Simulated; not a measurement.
ZrC under a change: Zr interstitial (started 1.84 Å from the nearest host atom), symmetric start

Start from a 16-atom supercell of ZrC in the rock salt structure (space group Fm-3m, No. 225; a = 4.711 Å) at its relaxed geometry.

Perturbation: a neutral Zr interstitial (started 1.84 Å from the nearest host atom), symmetric start, atoms relaxed at fixed cell.

Calculations: plane-wave PAW DFT at the r2SCAN level (unnamed code 500 eV), without spin-orbit coupling. Γ-centred 6×6×6 mesh, Fermi–Dirac width 0.05 eV.

- Final site of the added atom: 4 C at 2.11 Å (tetrahedral), with 4 Zr at 2.36 Å

Final structure:

```xyz
17
Lattice="0.0000 4.7114 4.7114 4.7114 0.0000 4.7114 4.7114 4.7114 0.0000" Properties=species:S:1:pos:R:3 pbc="T T T"
C     -0.0397    -0.0397    -0.0628
C      2.3955     2.3955    -0.0628
C      2.3954    -0.0397     2.3724
C      4.7571     2.3101     2.2870
C     -0.0397     2.3954     2.3724
C      2.3101     4.7571     2.2870
C      2.3101     2.3101     4.7340
C      4.7571     4.7571     4.7340
Zr     2.5405     2.5405     2.5174
Zr     4.5267     4.5267     2.5174
Zr     4.5266     2.5406     4.5035
Zr     7.0642     4.7144     4.6913
Zr     2.5406     4.5266     4.5035
Zr     4.7144     7.0642     4.6913
Zr     4.7144     4.7144     7.0411
Zr     7.0642     7.0642     7.0411
Zr     1.1779     1.1779     1.1547
```

In so small a cell the defect repeats every few ångströms: this is an ordered compound, not a dilute defect. The added atom started off the tetrahedral site, in a cell of lower symmetry (Imm2), and relaxed into it (F-43m). Distortions that break the starting symmetry were not tried, so it may still sit on a saddle. The final runs are not spin-polarised. The defect cell is not spin-polarised.
